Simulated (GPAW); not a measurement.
Input and output of a self-consistent single point for Li₂O (Fm-3m, 3 atoms in the cell) (GPAW).

Method: PBE, real-space grid, GPAW PAW datasets PBE (gpaw-data 1.0.1) run with GPAW.

```yaml
crystal:
  lattice:
    - [0.00000, 2.32686, 2.32686]
    - [2.32686, 0.00000, 2.32686]
    - [2.32686, 2.32686, 0.00000]
  atoms:
    - { symbol: Li, position: [0.75000, 0.75000, 0.75000] }
    - { symbol: Li, position: [0.25000, 0.25000, 0.25000] }
    - { symbol: O, position: [0.00000, 0.00000, 0.00000] }
```

Reference input (self-consistent single point, DFT PBE, real-space grid, GPAW PAW datasets PBE (gpaw-data 1.0.1)): mode = fd; h = 0.18 Å; xc = PBE; kpts = 8 8 8; mesh shift (steps) = 0 0 0; occupations.name = fermi-dirac; occupations.width = 0 eV; nbands = -4; convergence.bands = -2; symmetry.symmorphic = false; symmetry.tolerance = 0.0005; maxiter = 100. This run's input differs from it in these lines:

```diff
@@ -13,3 +13,3 @@
 calc = GPAW(mode='fd',
-            h=0.18,
+            h=0.136,
             xc='PBE',
```

Output (repeated stretches shortened):

```
     iter     time        total  log10-change:
                         energy   eigst   dens
iter:   1 --:--:--   -15.308848   +1.50
iter:   2 --:--:--   -15.090734   +0.63  -0.78
iter:   3 --:--:--   -14.588280   +0.13  -0.83
iter:   4 --:--:--   -14.580722   -0.06  -1.02
iter:   5 --:--:--   -14.496380   -0.55  -1.22
iter:   6 --:--:--   -14.499893   -1.19  -1.78
iter:   7 --:--:--   -14.500312c  -1.60  -2.09
iter:   8 --:--:--   -14.498186c  -1.84  -2.06
iter:   9 --:--:--   -14.497938c  -2.30  -2.51
iter:  10 --:--:--   -14.497943c  -2.58  -3.65
iter:  11 --:--:--   -14.497935c  -2.73  -3.52
iter:  12 --:--:--   -14.497942c  -3.00  -3.33
iter:  13 --:--:--   -14.497941c  -3.21  -3.90
iter:  14 --:--:--   -14.497941c  -3.42  -5.02c
iter:  15 --:--:--   -14.497941c  -3.59  -5.16c
iter:  16 --:--:--   -14.497941c  -3.74  -5.15c
iter:  17 --:--:--   -14.497941c  -3.93  -4.88c
iter:  18 --:--:--   -14.497941c  -4.10  -5.11c
   [... 15 lines left out ...]
iter:  34 --:--:--   -14.497941c  -6.82  -6.92c
iter:  35 --:--:--   -14.497941c  -6.96  -7.19c
iter:  36 --:--:--   -14.497941c  -7.14  -7.39c
iter:  37 --:--:--   -14.497941c  -7.28  -7.56c
iter:  38 --:--:--   -14.497941c  -7.45c -7.76c
Converged after 38 iterations.

Dipole moment: (-1.329776, -1.329776, -1.329776) |e|*Ang

Energy contributions relative to reference atoms: (reference = -2446.427942)

Kinetic:        +16.470160
Potential:      -15.388552
External:        +0.000000
XC:             -15.983507
Entropy (-ST):   +0.000000
Local:           +0.403957
SIC:             +0.000000
--------------------------
Free energy:    -14.497941
Extrapolated:   -14.497941

Showing only first 2 kpts
 Kpt  Band  Eigenvalues  Occupancy
  0     2      1.23176    2.00000
  0     3      1.24205    2.00000
  0     4      6.32881    0.00000
  0     5     13.06490    0.00000

  1     2      1.00839    2.00000
  1     3      1.01505    2.00000
  1     4      6.81268    0.00000
  1     5     13.20051    0.00000

Fermi level: 3.70345

Gap: 4.923 eV
Transition (v -> c):
  (s=0, k=0, n=3, [0.00, 0.00, 0.00]) -> (s=0, k=24, n=4, [0.50, 0.50, 0.00])
Direct/indirect transitions are different
Direct gap: 5.087 eV
Transition at: (s=0, k=0, n=3, [0.00, 0.00, 0.00])
Energy (eV): -14.497941

Forces in eV/Ang:
  0 Li    0.00000    0.00000    0.00000
  1 Li   -0.00000    0.00000    0.00000
  2 O     0.00000    0.00000    0.00000
```

The run converged in 38 iterations. Against the reference run the free energy rises by 45.7 meV/atom and the gap on the mesh moves little (4.918 to 4.923 eV).

The starting cell comes from a database of computed structures (which also holds hypothetical and non-ambient phases and stackings), without a prior relaxation at this level.

Cost on one core of a shared machine: roughly 30 s.
